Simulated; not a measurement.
Output of an unnamed-code run (abridged):

```
WARN dft: RAYON_NUM_THREADS=1 ignored (pool sized by the plan → 1); use --threads N
Pseudopotentials: kind: paw
Pseudopotential: Ge, paw, valence charge 14
Crystal: 2 atoms, lattice volume = 45.965 Å³
Basis set: ecut = 420.4159175005146 eV, 893 PW (Γ), exchange–correlation on 54×54×54 points (8 copies of the dense FFT grid, shifted against one another)
Bands: 18, of which v1, the nominal top of the filled ones, is band 14 counted from 1 (13 counted from 0)
Symmetry: 12 space group operations
Space group: R-3m (ITA 166), of the structure as read, at distance tolerance 3.6e-5 Å
k-points: 65 of 512
Initial density: superposition of atomic densities (neutral atoms: chi_scale 0, normalization atom), corrected by the library's trained network
Initial wavefunctions: pseudopotential atomic-orbital guess
Eigensolver: davidson
Functional: x = pbe(κ = 0.804, μ = 0.2195149727645171), c = pbe(β = 0.06672455060314922)
SCF iter   1: F=—  HF=-8589.929017 eV  |F-HF|=—  |Δ(HF+E_count)|=         —  Δρ=1.41e-3  dr2=9.49e-4  ethr=1.77e-3  ⟨swp⟩=6.0  Hψ=5445  notcnv=0
all-band conjugate gradients solve this SCF's bands
preconditioner: auto → none
SCF iter   2: F=—  HF=-8589.928761 eV  |F-HF|=—  |Δ(HF+E_count)|=   2.56e-4  Δρ=8.42e-4  dr2=1.95e-4  ethr=3.39e-6  ⟨swp⟩=2.0  Hψ=2860  notcnv=0
SCF iter   3: F=—  HF=-8589.928767 eV  |F-HF|=—  |Δ(HF+E_count)|=   6.42e-6  Δρ=2.76e-4  dr2=2.44e-5  ethr=6.97e-7  ⟨swp⟩=2.0  Hψ=2338  notcnv=0
SCF iter   4: F=—  HF=-8589.928796 eV  |F-HF|=—  |Δ(HF+E_count)|=   2.83e-5  Δρ=7.83e-5  dr2=2.28e-6  ethr=8.72e-8  ⟨swp⟩=2.0  Hψ=1560  notcnv=0
iter 5 did not close the SCF: its close was put off for the readings that it lacked (scf_convergence_deferred on its scf_iter line)
SCF iter   5: F=-8589.928798 eV  HF=-8589.928798 eV  |F-HF|=4.37e-9  |Δ(HF+E_count)|=   2.47e-6  Δρ=9.03e-6  dr2=2.22e-8  ethr=8.16e-9  ⟨swp⟩=2.0  Hψ=2080  notcnv=0
SCF iter   6: F=-8589.928798 eV  HF=-8589.928798 eV  |F-HF|=2.67e-9  |Δ(HF+E_count)|=   2.62e-8  Δρ=2.87e-6  dr2=2.28e-9  ethr=7.94e-11  ⟨swp⟩=2.1  Hψ=3751  notcnv=0
SCF 1 converged in 6 iterations: F = -8589.928798 eV  dr2 = 2.28e-9
SCF converged after 6 iterations
Free energy (F): -8589.928798 eV
Harris-Foulkes:  -8589.928798 eV  (|F-HF|=2.67e-9)
Internal energy: -8589.928725 eV  (E = F + TS)
E sigma→0 (E₀):  -8589.928762 eV
Entropy (-TS):   -0.000073 eV (-0.036 meV/atom)
Fermi energy:    8.462049 eV
--- Per-component energies (eV) ---
  E_band       = -303.176131
  E_kinetic    = 222.834281
  E_local      = -4963.176767  (includes V_loc(G=0)·N_el)
  E_nonlocal   = 836.981784
  E_hartree    = 2177.543644
  E_xc         = -151.109625
  E_vxc        = -129.174461  (∫ρ·V_xc dr)
  E_paw        = -4039.663453  (= ΣΔE_a)
  E_vpaw       = -625.731463  (= ΣTr[D̂ρ^β])
  E_aug_tail   = 0.000536  (compensation charges beyond the density's cutoff)
  E_ewald      = -2673.339125
  E_smearing   = -0.000073  (= −TS)
  E_closure    = 0.000000  (closes the sum)
  Σ components = -8589.928798   (vs F -8589.928798, Δ=0.00e0)
--- Forces (eV/Å), atoms counted from 1 ---
  atom   1  Ge    -0.33838531    -0.33838531    -0.33838531
  atom   2  Ge     0.33838531     0.33838531     0.33838531
  max |Σ_I F_I| component: 1.11e-16 eV/Å
--- Stress (GPa, compression-positive) ---
        2.669936       0.944798       0.944798
        0.944798       2.669936       0.944798
        0.944798       0.944798       2.669936
  P = ⅓ Tr σ = 2.6699 GPa (26.699 kbar)
  The stress holds the Pulay correction. Without it, at fixed plane waves, as pw.x and ABINIT print it: P = 2.6443 GPa
--- Band table (eV; the first three rows and the last of 65) ---
  k-point 0: bands = ["-16.4178", "-16.3960", "-16.3960", "-16.3687", "-16.3687", "-16.1686", "-16.1686", "-16.1564", "-16.1529", "-16.1529", "-4.2832", "8.1163", "8.2722", "8.5144", "8.5144", "10.8148", "10.8148", "11.1294"]
  k-point 1: bands = ["-16.4237", "-16.4034", "-16.3936", "-16.3594", "-16.3579", "-16.1780", "-16.1723", "-16.1713", "-16.1455", "-16.1390", "-4.0970", "6.0494", "7.8667", "8.1780", "9.3223", "11.2402", "11.4936", "11.8422"]
  k-point 2: bands = ["-16.4325", "-16.4118", "-16.3872", "-16.3437", "-16.3420", "-16.1901", "-16.1867", "-16.1789", "-16.1377", "-16.1280", "-3.5583", "3.7342", "7.3537", "7.6395", "8.9521", "11.8081", "12.1504", "13.9410"]
  k-point 64: bands = ["-16.4275", "-16.4275", "-16.4158", "-16.3223", "-16.3223", "-16.2048", "-16.2048", "-16.1604", "-16.1214", "-16.1214", "-2.1177", "0.5978", "7.0225", "7.0225", "8.6465", "12.1781", "12.1781", "15.5689"]
```

The structure:

```xyz
2
Lattice="0.0000 2.8431 2.8431 2.8431 0.0000 2.8431 2.8431 2.8431 0.0000" Properties=species:S:1:pos:R:3 pbc="T T T"
Ge     0.0289     0.0289     0.0289
Ge     1.4216     1.4216     1.4216
```

Q: Write an input that gives this output.

A: Other spellings and defaults could give the same log, and not every line can be read from it. The input that was run (DFT, PBE, plane waves, default PAW files):

Unnamed-code input:
```yaml
crystal:
  lattice:
    - [0.00000000, 2.84314500, 2.84314500]
    - [2.84314500, 0.00000000, 2.84314500]
    - [2.84314500, 2.84314500, 0.00000000]
  atoms:
    - { symbol: Ge, position_ang: [0.02886929, 0.02886929, 0.02886929] }
    - { symbol: Ge, position_ang: [1.42157250, 1.42157250, 1.42157250] }
basis:
  ecutwfc: 30.9 Ry
kpoints:
  mp_grid: { grid: [8, 8, 8] }
hamiltonian:
  xc: pbe
  pseudopotentials: { kind: paw }
scf:
  occupations: { method: fermi_dirac, width: 0.0007 Ry }
output:
  forces: true
  eigenvalues: true
  stress: true
```

The starting cell has typed, rounded lattice constants, without a prior relaxation at this level. Its lattice was rescaled by up to half a per cent. One atom was moved a little off its site on purpose. The unnamed code's pressure includes its estimate of the finite-basis (Pulay) stress.

The unnamed code is a program for electronic structure.
